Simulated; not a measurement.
# Response to strain in MoSe2

Consider MoSe$_{2}$ in the 2H-MoS2 type structure (space group P6_3/mmc, No. 194; a = 3.228 Å, c = 12.347 Å; layered, stacked along the Cartesian z axis). Axes: x lies along a and z along c of the hexagonal cell.

Strains are applied to the cell and any free atomic positions relax; under biaxial strain the out-of-plane vector relaxes too.

Method: PBEsol-D3(BJ) (plane waves to 420 eV, PAW, scalar-relativistic without spin-orbit coupling).

Notes on the quantities. pressure: mean of the normal stresses.

| change | ratio −ε⊥/ε∥ | pressure |
|---|---|---|
| base | – | 0.00 GPa |
| biaxial strain −2.23 %, plane normal [001] | ? | ? |
| biaxial strain −1.00 %, plane normal [001] | 0.43 | ? |
| biaxial strain +2.14 %, plane normal [001] | ? | -3.23 GPa |

Task: What belongs in the blanks?

Result: 
- biaxial strain −2.23 %, plane normal [001], ratio −ε⊥/ε∥: 0.44
- biaxial strain −2.23 %, plane normal [001], pressure: 3.97 GPa
- biaxial strain −1.00 %, plane normal [001], pressure: 1.69 GPa
- biaxial strain +2.14 %, plane normal [001], ratio −ε⊥/ε∥: 0.41

Relaxations started from symmetric cells, and stability against distortions was not tested.

The program is a quantum-chemistry and plane-wave code.
